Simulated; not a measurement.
End structure of a constructed model of the (111) surface of fcc Ag, (√3x√3)R30° layer of Te, one a cell, on the site that continues the host's stacking (bottom of the slab: a bare face, its two planes held):

```yaml
crystal:
  lattice:
    - [4.40007, 2.54038, 0.00000]
    - [-4.40007, 2.54038, 0.00000]
    - [0.00000, 0.00000, 30.50000]
  atoms:
    - { symbol: Ag, position: [0.00000, 0.66667, 0.26408] }
    - { symbol: Ag, position: [0.33333, 0.33333, 0.26408] }
    - { symbol: Ag, position: [0.66667, 0.00000, 0.26408] }
    - { symbol: Ag, position: [0.00000, 0.33333, 0.34261] }
    - { symbol: Ag, position: [0.33333, 0.00000, 0.34261] }
    - { symbol: Ag, position: [0.66667, 0.66667, 0.34261] }
    - { symbol: Ag, position: [0.00000, 0.99978, 0.42075] }
    - { symbol: Ag, position: [0.33311, 0.66667, 0.42075] }
    - { symbol: Ag, position: [0.66689, 0.33355, 0.42075] }
    - { symbol: Ag, position: [0.00000, 0.66667, 0.49951] }
    - { symbol: Ag, position: [0.33333, 0.33333, 0.49898] }
    - { symbol: Ag, position: [0.66667, 0.00000, 0.49898] }
    - { symbol: Ag, position: [0.00000, 0.33214, 0.57768] }
    - { symbol: Ag, position: [0.33453, 0.00120, 0.57768] }
    - { symbol: Ag, position: [0.66547, 0.66667, 0.57768] }
    - { symbol: Ag, position: [0.00000, 0.01692, 0.65609] }
    - { symbol: Ag, position: [0.35025, 0.66667, 0.65609] }
    - { symbol: Ag, position: [0.64975, 0.31641, 0.65609] }
    - { symbol: Te, position: [0.00000, 0.66667, 0.72341] }
```

Model: 19-atom slab, 14.4 Å thick at the start with caps and adatoms, 9x9x1 mesh, Fermi-Dirac 0.1 eV, dipole correction, 6 atoms held, the rest relaxed; held to the start's symmetry, so lower structures may exist; no spin, no spin-orbit, no U. It is one candidate, not shown to be the stable structure of the face.

What is the computed work function of the top face (PBE)?

5.12 eV
